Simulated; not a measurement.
# Pressure series in KNbO3

Take KNbO₃ in the cubic perovskite structure (space group Pm-3m, No. 221; a = 4.026 Å) as the base.

Cell and atoms are relaxed at each pressure.

Method: PBE (PAW; 420 eV plane waves; no SOC).

```json
[
 {"P (GPa)": "-2.00", "V (Å³/atom)": "13.209"},
 {"P (GPa)": "-1.00", "V (Å³/atom)": "13.131"},
 {"P (GPa)": "7.00", "V (Å³/atom)": "12.585"},
 {"P (GPa)": "15.00", "V (Å³/atom)": "12.142"},
 {"P (GPa)": "30.00", "V (Å³/atom)": "11.484"},
 {"P (GPa)": "50.00", "V (Å³/atom)": "10.823"},
 {"P (GPa)": "75.00", "V (Å³/atom)": "10.198"},
 {"P (GPa)": "100.00", "V (Å³/atom)": "9.709"}
]
```

### Question
Fit a third-order Birch–Murnaghan equation of state.

### Answer
Least squares on P(V) = (3B₀/2)[(V₀/V)^(7/3) − (V₀/V)^(5/3)]·[1 + (3/4)(B₀′ − 4)((V₀/V)^(2/3) − 1)] gives V₀ = 13.05 Å³/atom, B₀ = 178 GPa and B₀′ = 4.3.

Between the base and pressure 15 GPa the gap moves from 1.53 eV to 1.68 eV, a mean slope of 9.7 meV/GPa.

Load acts through the strain it causes; cell and atoms are relaxed under it. Whether these cells are dynamically stable was not tested. No other phases were tried under pressure. Many cubic perovskites are stable only at high temperature; tilts and polar distortions were not tested. This is not the structure that KNbO3 has at room temperature and ambient pressure.
